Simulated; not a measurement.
I on the 1x1 (111) surface of fcc Cu, one in a 1x1 cell, started at the site 'top Cu'

These are PBE (plane waves to 420 eV, PAW) values and carry that method's errors.

Set-up: 5 atoms, 6.2 Å thick at the start under the adsorbate (thin: gaps and levels are the slab's own); mesh 12x12x1; 0.1 eV smearing; dipole correction on; 2 atoms held, the rest relaxed; held to the start's symmetry, so lower structures may exist; no spin, no spin-orbit, no U, no dispersion correction. The 1x1 cell forces the iodine atoms to within 2.57 Å of each other, so the adsorption energy is that of a crowded, hypothetical full layer, not of a lone I atom on Cu. At the end the layer stands 3.36 Å from the nearest Cu, too far for a normal Cu–I bond. In PBE it is, or lies within 0.03 eV of, the lowest of the starts that converged.

```yaml
adsorption energy against ½ I2(g): 4.36 eV
work_function_of_the_top_face: 2.74 eV
change_of_the_work_function: -2.03 eV
change_of_the_step_from_the_bottom_to_the_top_vacuum_level_against_the_clean_slab: -1.98 eV
energy_released_by_relaxation: 0.10 eV
height of the binding atom over the mean of the host atoms within 0.3 Å of the top one: 336.2 pm
nearest_host_atom_of_the_binding_atom: Cu at 3.36 Å
largest_move_of_a_host_atom: 0.00 Å
cost: around 90 core-seconds (rough)
```

A negative adsorption energy means that the adsorbate is more stable on the surface than in its reference.
